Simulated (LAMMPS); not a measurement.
Atomistic model of a symmetric tilt boundary about [001] in Ni (fcc), boundary plane (410) of one grain on (4-10) of the other.

All values are model results, not measurements: classical force field (static), pair style meam, file Ni.meam; code LAMMPS.

```yaml
boundary energy (lowest found): 1.38 J/m²
excess_volume: 0.36 Å
"Σ": 17
rotation_about_the_axis: 28.07 °
disorientation (full cubic symmetry): 28.07 °
largest_excess_energy_of_an_atom: 0.41 eV
lattice constant at 0 K: 3.520 Å
cost: around 2.5 core-minutes (rough)
```

Potential: file Ni.meam of the LAMMPS distribution.

Caution: the lowest energy was reached by 1 of 61 starts, so a lower structure may have been missed.
